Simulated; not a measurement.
GaN (P6_3mc): ε∞ = 5.705, static ε₀ = 10.05, effective LO energy 90.9 meV, electron mass 0.179 mₑ (band masses from PBEsol with spin-orbit coupling, rigid bands run with cell and atoms relaxed with PBEsol; dielectric constants and zone-centre modes from LDA on its own relaxed cell).

Problem. Work out the Fröhlich coupling α = (1/ε∞ − 1/ε₀) √(m Ry/ħω_LO) and what it means for transport at 300 K.

Solution. 1/ε∞ − 1/ε₀ = 0.0758 and √(m × 13.606 eV/ħω) = 5.18, so α = 0.392; in weak coupling the polaron mass is about m(1 + α/6). By the iterated Boltzmann equation for weak coupling, the polar-phonon-limited mobility is 3200 cm²/(V·s) at 300 K (21000 at 200 K, 1180 at 400 K).

Model: isotropic Fröhlich coupling of one parabolic band to one effective longitudinal optical (LO) phonon, from the dielectric constants and phonon modes at the zone centre, chosen so that α equals the sum over the polar modes. Acoustic, nonpolar, intervalley and impurity scattering are left out, and they lower the mobility further; with several valleys or bands the averaged mass is a rough stand-in. Semilocal functionals tend to overestimate ε∞, which makes α low and the mobility high.
